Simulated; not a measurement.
Starting structure for a constructed model of the (0001) surface of wurtzite CdSe, Cd-terminated, Cd trimer, 2x2 (bottom of the slab: 2 H on 4 bottom sites).

```xyz
37
Lattice="8.7657 0.0000 0.0000 -4.3828 7.5913 0.0000 0.0000 0.0000 32.0000" Properties=species:S:1:pos:R:3 pbc="T T T"
Se     2.1914     1.2652     9.5778
Se     6.5743     1.2652     9.5778
Se     0.0000     5.0609     9.5778
Se     4.3828     5.0609     9.5778
Cd     0.0000     2.5304    10.4667
Cd     4.3828     2.5304    10.4667
Cd    -2.1914     6.3261    10.4667
Cd     2.1914     6.3261    10.4667
Se     0.0000     2.5304    13.1551
Se     4.3828     2.5304    13.1551
Se    -2.1914     6.3261    13.1551
Se     2.1914     6.3261    13.1551
Cd     2.1914     1.2652    14.0440
Cd     6.5743     1.2652    14.0440
Cd     0.0000     5.0609    14.0440
Cd     4.3828     5.0609    14.0440
Se     2.1914     1.2652    16.7324
Se     6.5743     1.2652    16.7324
Se     0.0000     5.0609    16.7324
Se     4.3828     5.0609    16.7324
Cd     0.0000     2.5304    17.6213
Cd     4.3828     2.5304    17.6213
Cd    -2.1914     6.3261    17.6213
Cd     2.1914     6.3261    17.6213
Se     0.0000     2.5304    20.3097
Se     4.3828     2.5304    20.3097
Se    -2.1914     6.3261    20.3097
Se     2.1914     6.3261    20.3097
Cd     2.1914     1.2652    21.1986
Cd     6.5743     1.2652    21.1986
Cd     0.0000     5.0609    21.1986
Cd     4.3828     5.0609    21.1986
H      2.1914     1.2652     8.0078
H      4.3828     5.0609     8.0078
Cd     1.4400     1.6990    23.9922
Cd     0.0000     4.1932    23.9922
Cd     7.3257     1.6990    23.9922
```

These are PBE (plane waves to 420 eV, PAW) values and carry that method's errors.

Set-up: 37 atoms, 16.0 Å thick at the start with caps and adatoms; mesh 3x3x1; 0.025 eV smearing; dipole correction on; 8 atoms held, the rest relaxed; symmetry of the start imposed; no spin, no spin-orbit, no U. Held atoms (counted from 1): 9, 10, 11, 12, 13, 14, 15, 16.

**Question.** Which atoms move most when this structure relaxes, how far, and what energy is gained?

**Answer.** the energy falls by 1.19 eV. It is one candidate, not shown to be the stable structure of the face. Moves over a fifth of the largest (Å, atoms counted from 1):

| atom | Δx | Δy | Δz |
|---|---|---|---|
| Cd32 | 0.00 | 0.00 | -0.71 |
| H33 | 0.05 | -0.03 | 0.39 |
| H34 | 0.05 | -0.03 | 0.39 |
| Se1 | -0.03 | 0.02 | 0.30 |
| Se4 | -0.03 | 0.02 | 0.29 |
| Cd5 | -0.26 | 0.15 | 0.00 |
| Cd8 | -0.26 | 0.15 | 0.00 |
| Se2 | 0.03 | -0.02 | -0.27 |
| Se3 | 0.03 | -0.02 | -0.27 |
| Cd6 | 0.22 | -0.12 | 0.00 |
| Cd7 | 0.22 | -0.13 | 0.00 |
| Cd29 | -0.06 | 0.03 | 0.18 |
| Cd30 | 0.06 | 0.03 | 0.17 |
| Cd31 | 0.00 | -0.07 | 0.17 |

Path of the relaxation:

| step | E − E_final (eV) |
|---|---|
| 1 | 1.193 |
| 2 | 0.413 |
| 3 | 0.155 |
| 4 | 0.027 |
| 5 | 0.001 |
| 6 | 0.000 |
